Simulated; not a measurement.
The parent structure is Yb in the fcc (Cu type) structure (space group Fm-3m, No. 225; a = 5.198 Å).

Computed with plane-wave PAW DFT at the r2SCAN level (unnamed code 500 eV), no spin-orbit coupling, earlier PAW set.

Base values:

```
Quantity                                 Value
-----------------------------  ---------------
Space group                    Fm-3m (No. 225)
Shortest interatomic distance          3.676 Å
Band gap                                  zero
```

The change: the moments start antiparallel in the pattern ↑↓ in a 2-atom cell (cell doubled with q = (0, 1/2, 1/2) in the reciprocal basis of the base), and the cell is relaxed again.

Starting cell:

```xyz
2
Lattice="0.0000 -2.5990 -2.5990 0.0000 -2.5990 2.5990 -5.1980 0.0000 0.0000" Properties=species:S:1:pos:R:3 pbc="T T T"
Yb     0.0000     0.0000     0.0000
Yb    -2.5990    -2.5990     0.0000
```

Signs of the starting moments, in the order of the atoms: + −.

### Question
Estimate the effect on the energy relative to the base.

### Answer
The energy decreases by 0.02 eV/atom (to 0.01 eV only: unlike meshes or grids).

### Question
What happens to the space group?

### Answer
The space group (of the atoms, moments ignored) becomes Im-3m (No. 229), that of bcc (base: Fm-3m (No. 225)). The moments vanish and the doubled cell relaxes from fcc to bcc, so the energy falls through a change of structure, not of magnetic order. Real Yb is close-packed at ambient pressure, so bcc lying lower is a result of this level of theory.

### Question
Predict the new shortest interatomic distance.

### Answer
The shortest interatomic distance drops by 0.151 Å, from 3.676 Å to 3.525 Å.

### Question
Estimate the effect on the band gap.

### Answer
The band gap stays zero.

The state of the 4f shell was not checked for lower solutions. No phonon test of stability was made. Starting moments died away, wholly or in part, for ↑↓ start, q = (0, 1/2, 1/2), 2 atoms and the base; another magnetic solution may exist. All final runs are without spin polarisation. Gaps under 0.05 eV, about the width of the smearing, are given as zero.
